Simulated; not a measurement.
CdTe (Imm2), PBE with spin-orbit coupling, rigid bands: Condition of this run: uniaxial stress along [110] of -3.5 GPa (compression positive) (the target of the relaxation). band gap 0.33 eV, N_c = 5.17e17 cm⁻³ and N_v = 6.38e18 cm⁻³ at 300 K, conductivity masses along y (a = (0.16, 3.42, 2.98) Å; b = (3.42, 0.16, 2.98) Å; c = (3.59, 3.59, 0.00) Å) of 0.0989 mₑ (electrons) and 0.338 mₑ (holes). Take k_BT = 0.02585 eV.

### Question
What built-in voltage has an abrupt junction with N_A = 1e17 and N_D = 1e17 cm⁻³, all dopants ionised?

### Answer
V_bi = E_g/e − (k_BT/e) ln(N_c N_v/(N_A N_D)) = 0.33 − 0.02585 × 5.80 = 0.18 V. It follows the computed gap one for one.

### Question
What thermal injection velocity √(2k_BT/πm) limits a ballistic channel along the direction named?

### Answer
1.71e7 cm/s for electrons and 9.25e6 cm/s for holes, a ratio of √(m_h/m_e) = 1.85, for dilute carriers.

### Question
Find the intrinsic carrier density and the intrinsic Fermi level.

### Answer
n_i = √(N_c N_v) exp(−E_g/2k_BT) = 1.82e18 × exp(−6.38) = 3.1e15 cm⁻³. The level lies (k_BT/2) ln(N_v/N_c) = 32 meV from mid-gap (positive towards the conduction band). Each 0.1 eV added to the gap lowers n_i by a factor of 6.9.

Rigid, parabolic bands with the computed gap; masses take one relaxation time for all states. Geometry: cell and atoms relaxed with PBEsol.
